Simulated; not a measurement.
The starting structures come from a database of crystals and need not be the phases stable at ambient conditions.

By PBEsol, the system below comes out a metal.

The ballistic (Sharvin) conductance counts the channels at the Fermi level: G/A = (e²/h) × channels of both spins per area.

Given:

```
CELL_PARAMETERS angstrom
      2.93919     0.00000     0.00000
     -1.46960     2.54541     0.00000
      1.46960     0.84847     5.00210
ATOMIC_POSITIONS crystal
  Mo 0.51422 0.75711 0.72867
  Mo 0.48578 0.24289 0.27133
  N  0.00000 0.00000 0.00000
```

Space group of this cell: R-3m. The cell is strained (lengths across the current scaled by 1.02, ions clamped); by PBEsol its mean pressure is -18.0 GPa.

The current flows along the normal of the first two printed cell vectors, the (001) (indices of the unstrained crystal) plane of the conventional cell. No spin-orbit coupling; the value is a mean over 0.1 eV about the Fermi level.

**Question.** Compute, with PBEsol, the ballistic conductance per area.

**Answer.** 0.65 × 10¹⁵ S/m² for both spins.
